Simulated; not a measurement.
Start of a relaxation of CsPbCl3/CsCaBr3 cubic perovskite (001) superlattice Ca3Cs8Pb5Br10Cl14 on CsPbCl3, with like interfaces (CsPbCl3 and CsCaBr3 held in this type, which need not be the stable form; untilted and non-polar, as the cell's symmetry holds it, where a distortion can lie lower):

```
CELL_PARAMETERS angstrom
      5.73320     0.00000     0.00000
      0.00000     5.73320     0.00000
      0.00000     0.00000    46.10377
ATOMIC_POSITIONS crystal
  Cs 0.00000 0.00000 0.06218
  Cl 0.50000 0.50000 0.06218
  Pb 0.50000 0.50000 0.12435
  Cl 0.50000 0.00000 0.12435
  Cl 0.00000 0.50000 0.12435
  Cs 0.00000 0.00000 0.18653
  Cl 0.50000 0.50000 0.18653
  Pb 0.50000 0.50000 0.24871
  Cl 0.50000 0.00000 0.24871
  Cl 0.00000 0.50000 0.24871
  Cs 0.00000 0.00000 0.31089
  Cl 0.50000 0.50000 0.31089
  Pb 0.50000 0.50000 0.37306
  Cl 0.50000 0.00000 0.37306
  Cl 0.00000 0.50000 0.37306
  Cs 0.00000 0.00000 0.43524
  Cl 0.50000 0.50000 0.43524
  Pb 0.50000 0.50000 0.49742
  Cl 0.50000 0.00000 0.49742
  Cl 0.00000 0.50000 0.49742
  Cs 0.00000 0.00000 0.55996
  Br 0.50000 0.50000 0.55996
  Ca 0.50000 0.50000 0.62288
  Br 0.50000 0.00000 0.62288
  Br 0.00000 0.50000 0.62288
  Cs 0.00000 0.00000 0.68579
  Br 0.50000 0.50000 0.68579
  Ca 0.50000 0.50000 0.74871
  Br 0.50000 0.00000 0.74871
  Br 0.00000 0.50000 0.74871
  Cs 0.00000 0.00000 0.81162
  Br 0.50000 0.50000 0.81162
  Ca 0.50000 0.50000 0.87454
  Br 0.50000 0.00000 0.87454
  Br 0.00000 0.50000 0.87454
  Cs 0.00000 0.00000 0.93745
  Br 0.50000 0.50000 0.93745
  Pb 0.50000 0.50000 0.00000
  Cl 0.50000 0.00000 0.00000
  Cl 0.00000 0.50000 0.00000
```

The numbers are results of PBE (plane waves to 420 eV, PAW), not measurements. Spin–orbit coupling is left out. Its k-point mesh 4×4×1, Fermi–Dirac width 0.01 eV.

Held fixed: cell quantities a, b, angles; free forces relaxed under 0.02 eV/Å.

Q: What does it relax into, and how much energy is released?

A: The energy falls by 0.077 eV, and the end has space group P4/mmm, which the start had and the run cannot lower.

```
CELL_PARAMETERS angstrom
      5.73320     0.00000     0.00000
      0.00000     5.73320     0.00000
      0.00000     0.00000    46.33492
ATOMIC_POSITIONS crystal
  Cs 0.00000 0.00000 0.06270
  Cl 0.50000 0.50000 0.06295
  Pb 0.50000 0.50000 0.12502
  Cl 0.50000 0.00000 0.12515
  Cl 0.00000 0.50000 0.12515
  Cs 0.00000 0.00000 0.18678
  Cl 0.50000 0.50000 0.18682
  Pb 0.50000 0.50000 0.24871
  Cl 0.50000 0.00000 0.24871
  Cl 0.00000 0.50000 0.24871
  Cs 0.00000 0.00000 0.31064
  Cl 0.50000 0.50000 0.31060
  Pb 0.50000 0.50000 0.37239
  Cl 0.50000 0.00000 0.37227
  Cl 0.00000 0.50000 0.37227
  Cs 0.00000 0.00000 0.43471
  Cl 0.50000 0.50000 0.43447
  Pb 0.50000 0.50000 0.49571
  Cl 0.50000 0.00000 0.49484
  Cl 0.00000 0.50000 0.49484
  Cs 0.00000 0.00000 0.55948
  Br 0.50000 0.50000 0.56154
  Ca 0.50000 0.50000 0.62409
  Br 0.50000 0.00000 0.62363
  Br 0.00000 0.50000 0.62363
  Cs 0.00000 0.00000 0.68609
  Br 0.50000 0.50000 0.68634
  Ca 0.50000 0.50000 0.74871
  Br 0.50000 0.00000 0.74871
  Br 0.00000 0.50000 0.74871
  Cs 0.00000 0.00000 0.81133
  Br 0.50000 0.50000 0.81108
  Ca 0.50000 0.50000 0.87333
  Br 0.50000 0.00000 0.87379
  Br 0.00000 0.50000 0.87379
  Cs 0.00000 0.00000 0.93794
  Br 0.50000 0.50000 0.93588
  Pb 0.50000 0.50000 0.00171
  Cl 0.50000 0.00000 0.00258
  Cl 0.00000 0.50000 0.00258
```
